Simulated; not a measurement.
Step 3 of the relaxation of F interstitial in bcc W, charge 0: positions (Å) and forces (eV/Å). Computed with PBE, PAW (plane waves to 420 eV). 4×4×4 shifted k-points, no spin polarisation. The relaxation began from host sites. No random moves were made, so the site's symmetry is held. Other starts of this defect can end lower.

```
55
Lattice="9.5529 0.0000 0.0000 0.0000 9.5529 0.0000 0.0000 0.0000 9.5529" Properties=species:S:1:pos:R:3:forces:R:3 pbc="T T T"
W     -0.0868    -0.0868     0.0000   -0.1196   -0.1196    0.0000
W      1.5921     1.5921     1.9145    0.0000    0.0000    1.3856
W     -0.0229    -0.0229     3.2259   -0.0208   -0.0208   -0.2637
W      1.5921     1.5921     4.7764    0.0000    0.0000    0.0000
W     -0.0229    -0.0229     6.3270   -0.0208   -0.0208    0.2637
W      1.5921     1.5921     7.6384    0.0000    0.0000   -1.3856
W     -0.0868     3.2711     0.0000   -0.1196    0.1196    0.0000
W      1.5921     4.7802     1.5957    0.0000   -0.1246   -0.0198
W     -0.0229     3.2072     3.2259   -0.0208    0.0208   -0.2637
W      1.5921     4.8092     4.7764    0.0000   -0.2737    0.0000
W     -0.0229     3.2072     6.3270   -0.0208    0.0208    0.2637
W      1.5921     4.7802     7.9571    0.0000   -0.1246    0.0198
W      0.0173     6.3686     0.0000   -0.0967    0.0000    0.0000
W      1.5921     7.9570     1.5957    0.0000    0.1246   -0.0198
W     -0.0098     6.3686     3.1744    0.0675    0.0000    0.0843
W      1.5921     7.9280     4.7764    0.0000    0.2737    0.0000
W     -0.0098     6.3686     6.3785    0.0675    0.0000   -0.0843
W      1.5921     7.9570     7.9571    0.0000    0.1246    0.0198
W      3.2711    -0.0868     0.0000    0.1196   -0.1196    0.0000
W      4.7802     1.5921     1.5957   -0.1246    0.0000   -0.0198
W      3.2072    -0.0229     3.2259    0.0208   -0.0208   -0.2637
W      4.8092     1.5921     4.7764   -0.2737    0.0000    0.0000
W      3.2072    -0.0229     6.3270    0.0208   -0.0208    0.2637
W      4.7802     1.5921     7.9571   -0.1246    0.0000    0.0198
W      3.2711     3.2711     0.0000    0.1196    0.1196    0.0000
W      4.7825     4.7825     1.5778   -0.0187   -0.0187    0.1385
W      3.2072     3.2072     3.2259    0.0208    0.0208   -0.2637
W      4.7974     4.7974     4.7764   -0.1347   -0.1347    0.0000
W      3.2072     3.2072     6.3270    0.0208    0.0208    0.2637
W      4.7825     4.7825     7.9750   -0.0187   -0.0187   -0.1385
W      3.1669     6.3686     0.0000    0.0967    0.0000    0.0000
W      4.7825     7.9547     1.5778   -0.0187    0.0187    0.1385
W      3.1941     6.3686     3.1744   -0.0675    0.0000    0.0843
W      4.7974     7.9398     4.7764   -0.1347    0.1347    0.0000
W      3.1941     6.3686     6.3785   -0.0675    0.0000   -0.0843
W      4.7825     7.9547     7.9750   -0.0187    0.0187   -0.1385
W      6.3686     0.0173     0.0000    0.0000   -0.0967    0.0000
W      7.9570     1.5921     1.5957    0.1246    0.0000   -0.0198
W      6.3686    -0.0098     3.1744    0.0000    0.0675    0.0843
W      7.9280     1.5921     4.7764    0.2737    0.0000    0.0000
W      6.3686    -0.0098     6.3785    0.0000    0.0675   -0.0843
W      7.9570     1.5921     7.9571    0.1246    0.0000    0.0198
W      6.3686     3.1669     0.0000    0.0000    0.0967    0.0000
W      7.9547     4.7825     1.5778    0.0187   -0.0187    0.1385
W      6.3686     3.1941     3.1744    0.0000   -0.0675    0.0843
W      7.9398     4.7974     4.7764    0.1347   -0.1347    0.0000
W      6.3686     3.1941     6.3785    0.0000   -0.0675   -0.0843
W      7.9547     4.7825     7.9750    0.0187   -0.0187   -0.1385
W      6.3686     6.3686     0.0000    0.0000    0.0000    0.0000
W      7.9547     7.9547     1.5778    0.0187    0.0187    0.1385
W      6.3686     6.3686     3.1765    0.0000    0.0000    0.0739
W      7.9398     7.9398     4.7764    0.1347    0.1347    0.0000
W      6.3686     6.3686     6.3764    0.0000    0.0000   -0.0739
W      7.9547     7.9547     7.9750    0.0187    0.0187   -0.1385
F      1.5921     1.5921     0.0000    0.0000    0.0000    0.0000
```

The cell's energy here lies 0.091 eV above the relaxed end, reached after 6 steps.
